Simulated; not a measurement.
Base system: TiB2 (space group P6/mmm, No. 191; a = 2.994 Å, c = 3.160 Å).

Method: plane-wave PAW DFT at the LDA level (unnamed code 420 eV), no spin-orbit coupling.

Base values:

The volume per atom comes out as 8.18 Å³. The c/a ratio comes out as 1.055.

Now apply this change: a hydrostatic pressure of 22.5 GPa.

Task: What does the calculation give for the volume per atom and c/a ratio after the change?

Result: The volume per atom shrinks by 0.56 Å³, from 8.18 Å³ to 7.62 Å³; the c/a ratio drops by 0.009 to 1.046.

A case with no gap was solved on a k-mesh chosen for an insulator, which is coarse for it. Load acts through the strain it causes; cell and atoms are relaxed under it. Stability against distortions was not tested. Competing high-pressure phases were not computed. All final runs are without spin polarisation.
